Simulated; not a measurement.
Base system: MgO (space group P6_3/mmc, No. 194; a = 3.494 Å, c = 4.194 Å; a cell from a computed database, its experimental status unchecked). Axes: x lies along a and z along c of the hexagonal cell.

One thing is altered: the cell is compressed by 1.03 % along z with no lateral relaxation, atoms relaxed at fixed cell.

Levels (PAW): PBEsol (420 eV, scalar-relativistic without spin-orbit coupling); r2SCAN (500 eV, scalar-relativistic without spin-orbit coupling); HSE06 (420 eV, no spin-orbit coupling).

One geometry, relaxed with PBEsol, under each level:

```csv
level,band gap,lowest conduction level above the VBM at special points,electron mass,hole mass,pressure
PBEsol,3.34 eV,Γ 3.34 eV; A 6.39 eV; M 6.85 eV; K 7.14 eV,"0.38 mₑ along z, 0.33 mₑ across (at Γ)","0.40 mₑ along z, 2.1 mₑ across (at Γ)",1.48 GPa
r2SCAN,4.12 eV,Γ 4.12 eV; A 7.18 eV; M 7.66 eV; K 7.94 eV,"0.41 mₑ along z, 0.35 mₑ across (at Γ)","0.44 mₑ along z, 2.0 mₑ across (at Γ)",0.50 GPa
HSE06,5.08 eV,Γ 5.08 eV; A 8.22 eV; M 8.70 eV,–,–,–
```

Single points use the geometry relaxed with PBEsol. Their cutoffs differ, which shifts pressures a little. The cells carry an imposed strain or load. Effective masses come from finite differences of ±0.01 Å⁻¹. Stability against distortions was not tested. This is not the structure that MgO has at room temperature and ambient pressure.
